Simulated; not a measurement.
CH3 on the 1x1 (0001) surface of hcp Zr, one in a 2x2 cell, energies for each (36.2 Å²). Energies are against CH4(g) − ½ H2(g), without zero-point or thermal terms; each row is named by its start.

All values below come from PBE (plane waves to 420 eV, PAW).

Model: slab of 16 Zr atoms, 7.6 Å thick at the start under the adsorbate (thin: gaps and levels are the slab's own), 5x5x1 mesh, Fermi-Dirac 0.1 eV, dipole correction, 8 atoms held, the rest relaxed; each run with such symmetry as its start has; spin where the adsorbate may keep a moment, no spin-orbit, no U, no dispersion correction.

A negative adsorption energy means that the adsorbate is more stable on the surface than in its reference. Heights count from the host atoms within 0.3 Å of the top one.

| starting site | E_ads (eV) | height (Å) | nearest host atom (Å) | bonded to | Δ work function (eV) | lateral drift (Å) | moment (μB) |
|---|---|---|---|---|---|---|---|
| top Zr | 0.68 | 2.24 | Zr 2.24 | Zr | 0.16 | 0.0 | 0.0 |
| hollow Zr-Zr-Zr | -0.15 | 1.76 | Zr 2.56 | 3 Zr | (withheld) | 0.0 | – |
| hollow Zr-Zr-Zr over Zr at depth 2.4 Å | -0.21 | (withheld) | Zr 2.55 | 3 Zr | -0.64 | 0.0 | – |
| bridge Zr-Zr (span 3.2 Å) | (withheld) | 1.86 | Zr 2.37 | 2 Zr | -0.58 | 0.0 | – |

Q: Some entries are withheld; supply them.

A: 
- hollow Zr-Zr-Zr, Δ work function (eV): -0.55
- hollow Zr-Zr-Zr over Zr at depth 2.4 Å, height (Å): 1.85
- bridge Zr-Zr (span 3.2 Å), E_ads (eV): 0.03
